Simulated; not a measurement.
**Step by step: formation energy of the neutral 3 Si_i + 6 V_Si in Si (diamond, Fd-3m)**

Subject: the formation energy of the neutral 3 Si_i + 6 V_Si in Si (diamond, Fd-3m). Reaction: 213 Si (diamond) → cell A.

A: a supercell of 216 sites of Si (diamond, Fd-3m) with six empty Si sites amid 4 Si; three times Si off the lattice sites (4 Si at 2.47–2.66 Å); the closest two of these centres are 1.3 Å apart, the farthest 4.6 Å; spin state with PBE: run without spin.

Method: PAW, neutral cells at 0 K with nuclei at rest, on structures from PBE. The program runs with its default PAW set. Other levels take these structures. The lattices are those relaxed with PBE, so at other levels the solids can be strained. Larger cells are relaxed from a start prepared with the learned potential CHGNet till forces fall under 0.03 eV/Å, which some starts already meet. A dispersion term (D3(BJ), or D4 for r2SCAN) was computed beside these levels and is taken off wherever the name lacks it. The PAW files were made for PBE and serve at the other functionals too. Space groups of crystals are read within 0.01 Å. Mesh and cell size may move defect energies by 0.1 eV or more. Cell A has symmetry R32 within 0.02 Å and got no random move, so less symmetric positions, which may lie lower, weren't tried.

Total energies of the cells in eV, at zero smearing width. They compare only within one column; the weights balance every element.

| cell | atoms | weight | r2SCAN |
|---|---|---|---|
| A: Si:3 Si_i + 6 V_Si | 213 | +1 | -136110.59055 |
| Si (diamond) | 216 | −71/72 | -138035.24749 |

r2SCAN: (-136110.59055) − 71/72 × (-138035.24749) = 7.501 eV.
